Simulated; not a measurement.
# Stacking variants in PbI2

The parent structure is PbI2 in the CdI2 type structure (space group P-3m1, No. 164).

Space group P-3m1 (No. 164); a = b = 4.560 Å, c = 7.054 Å, α = β = 90.00°, γ = 120.00°

```
atom  site  symmetry       x       y       z
----  ----  --------  ------  ------  ------
Pb      1a      -3m.  0.0000  0.0000  0.0000
I       2d       3m.  0.3333  0.6667  0.2667
```

Each stacking is fully relaxed; shifts [u, v] are in units of the layer's in-plane vectors (at 120° in hexagonal layers), while a₁, a₂ are such vectors taken at 60°. Their sense is such that in (b) the facing iodines of neighbouring layers sit directly atop one another, while in (c) they are staggered.

Computed with r2SCAN+rVV10 (PAW, no spin-orbit coupling).

Candidates:
(a) two layers a cell, second shifted by (a₁+a₂)/3, start P-3m1
(b) one layer a cell, next layer shifted by 2(a₁+a₂)/3, start R-3m
(c) one layer a cell, next layer shifted by (a₁+a₂)/3, start R-3m
(d) one layer a cell, next layer shifted by [0, 0], start P-3m1
(e) two layers a cell, second turned by 180° and shifted by (a₁+a₂)/3, start P6_3mc

Before the change:

| Item | Value |
|---|---|
| Volume per atom | 42.34 Å³ |

### Question
Order them by volume per atom, lowest first.

### Answer
(d) one layer a cell, next layer shifted by [0, 0], start P-3m1 (42.34 Å³), (e) two layers a cell, second turned by 180° and shifted by (a₁+a₂)/3, start P6_3mc (42.40 Å³), (c) one layer a cell, next layer shifted by (a₁+a₂)/3, start R-3m (42.60 Å³), (a) two layers a cell, second shifted by (a₁+a₂)/3, start P-3m1 (44.86 Å³), (b) one layer a cell, next layer shifted by 2(a₁+a₂)/3, start R-3m (47.10 Å³)

(d) and (e) are nearly tied: their difference is about as small as the relaxations' leftover stress can cause, so their order is not certain. Each relaxation kept the symmetry of its starting cell; stability was not tested.
